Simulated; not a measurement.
**Mg2Sn, response to strain**

The reference is Mg2Sn in the cubic Laves (MgCu2 type) structure (space group Fd-3m, No. 227; a = 8.238 Å). This metallic cell is hypothetical: real Mg2Sn is a semiconductor with the antifluorite structure (Fm-3m). Axes: x, y, z lie along the cube axes.

Strains are applied to the cell and any free atomic positions relax; under biaxial strain the out-of-plane vector relaxes too.

Method: Kohn–Sham DFT with the PBEsol functional, run with PAW and 420 eV plane waves, no spin-orbit coupling.

Candidates:
(a) uniaxial strain ε_yy = −4.26 %
(b) biaxial strain +3.34 %, plane normal [001], relaxed out of plane
(c) isotropic strain +5.99 %
(d) isotropic strain −0.48 %

Notes on the quantities. energy relative to the base: free energy F.

Task: Order them by energy relative to the base, lowest first.

Result: (d) isotropic strain −0.48 % (+0.6 meV/atom), (b) biaxial strain +3.34 %, plane normal [001], relaxed out of plane (+3.9 meV/atom), (a) uniaxial strain ε_yy = −4.26 % (+7.0 meV/atom), (c) isotropic strain +5.99 % (+81 meV/atom)

Without a gap, meshes like the base's 10×10×10 leave anisotropic stresses uncertain by several tenths of a GPa, and small strain energies with them. Whether these cells are dynamically stable was not tested.
